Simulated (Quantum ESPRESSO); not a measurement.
## Several settings converged on PdIn (P4mm, 2 atoms in the cell)

```
PdIn
1.0
    3.25975     0.00000     0.00000
    0.00000     3.25975     0.00000
    0.00000     0.00000     3.25975
In Pd
1 1
Direct
  0.50000   0.50000   0.51534
  0.00000   0.00000   0.00000
```

Base method: PBE, GBRV 1.5 ultrasoft (PBE) pseudopotentials (plane waves; Quantum ESPRESSO).

Base settings: ecutwfc = 40 Ry; ecutrho = 320 Ry; occupations = smearing; smearing = gaussian; degauss = 0.0073499 Ry; potentials = {In: in_pbe_v1.4.uspp.F.UPF, Pd: pd_pbe_v1.4.uspp.F.UPF}; K_POINTS = automatic 7 7 7 0 0 0; conv_thr = 1e-10 Ry; mixing_beta = 0.7.

The count of work is k-points × plane waves × bands × iterations; it is no time. Core times come from one kind of shared machine, to one figure; runs under 30 s give none.

**The k-point mesh**

The second cell is the first with its lattice scaled by 0.98.

Only quantities that move along the ladder and can be compared are tabulated.

| K_POINTS | free energy less the last step's (meV/atom) | energy of the compressed cell less the first (meV/atom) | pressure (GPa) | largest difference of a force vector from the last step's (eV/Å) | count of work / last |
|---|---|---|---|---|---|
| automatic 2 2 2 0 0 0 | -24.17 | 38.40 | 0.16 | 0.049 | 0.0090 |
| automatic 4 4 4 0 0 0 | 5.35 | 63.90 | 4.36 | 0.015 | 0.025 |
| automatic 6 6 6 0 0 0 | 15.03 | 63.14 | 4.43 | 0.001 | 0.060 |
| automatic 7 7 7 0 0 0 | -5.78 | 62.44 | 4.39 | 0.002 | 0.055 |
| automatic 9 9 9 0 0 0 | 5.56 | 62.38 | 4.21 | 0.001 | 0.10 |
| automatic 11 11 11 0 0 0 | -1.65 | 61.67 | 4.10 | 0.001 | 0.17 |
| automatic 20 20 20 0 0 0 | 0.00 | 61.69 | 4.13 | 0.000 | 1.0 |

Coarsest K_POINTS that holds the free energy within 2 meV/atom: not settled: the last two steps still differ by 1.7 meV/atom, over half the tolerance, so the ladder does not show it.

Coarsest K_POINTS that holds the pressure within 0.2 GPa of the last step, with all finer ones: automatic 9 9 9 0 0 0, at 0.10 of the last step's count of work; the step before is off by 0.27 GPa.

Coarsest K_POINTS that holds the energy of the compressed cell less the first within 0.2 meV/atom of the last step, with all finer ones: automatic 11 11 11 0 0 0, at 0.17 of the last step's count of work; the step before is off by 0.69 meV/atom.

**The k-point mesh at a smearing width of 0.3 eV**

In this ladder: degauss = 0.02205 Ry.

Only quantities that move along the ladder and can be compared are tabulated.

```csv
K_POINTS,free energy less the last step's (meV/atom),pressure (GPa),largest difference of a force vector from the last step's (eV/Å),count of work / last,core time / last (rough)
automatic 4 4 4 0 0 0,-1.21,4.52,0.010,0.015,–
automatic 6 6 6 0 0 0,12.64,4.51,0.002,0.034,–
automatic 9 9 9 0 0 0,3.49,4.43,0.001,0.063,0.09
automatic 13 13 13 0 0 0,0.12,4.33,0.000,0.17,0.1
automatic 20 20 20 0 0 0,-0.02,4.31,0.000,0.61,0.5
automatic 24 24 24 0 0 0,0.00,4.32,0.000,1.0,1
```

Coarsest K_POINTS that holds the forces within 0.005 eV/Å of the last step, with all finer ones: automatic 6 6 6 0 0 0, at 0.034 of the last step's count of work; the step before is off by 0.010 eV/Å.

Coarsest K_POINTS that holds the free energy within 2 meV/atom of the last step, with all finer ones: automatic 13 13 13 0 0 0, at 0.17 of the last step's count of work and about 0.1 of the last step's time; the step before is off by 3.5 meV/atom.

Coarsest K_POINTS that holds the pressure within 0.05 GPa of the last step, with all finer ones: automatic 13 13 13 0 0 0, at 0.17 of the last step's count of work and about 0.1 of the last step's time; the step before is off by 0.11 GPa.

**The width of cold smearing**

In this ladder: smearing = marzari-vanderbilt; K_POINTS = automatic 12 12 12 0 0 0.

Narrow widths need finer meshes than wide ones, so the last steps can hold mesh noise.

Only quantities that move along the ladder and can be compared are tabulated; pressure and forces are left out, as mesh noise rules them at narrow widths.

```tsv
degauss	free energy less the last step's (meV/atom)
0.073499 Ry	13.29
0.036749 Ry	1.17
0.02205 Ry	0.40
0.0073499 Ry	0.00
```

Widest degauss that holds the free energy within 1 meV/atom: not settled. With Gaussian smearing at 0.0073499 Ry, the 11 11 11 mesh is still off by 1.7 meV/atom, so mesh noise in the last step here can be as large as the tolerance. Only the shift at the widest width clearly stands above it.

On the base run: the starting cell has typed, rounded lattice constants, without a prior relaxation at this level. Its lattice was rescaled by up to half a per cent. One atom was moved a little off its site on purpose. Spin polarisation is off. In the base run, with a pressure of about 4 GPa the cell is away from its equilibrium volume at this level.

Left out of this page: 2 runs of the series outside the window shown, repeating another row's setting, or not comparable.
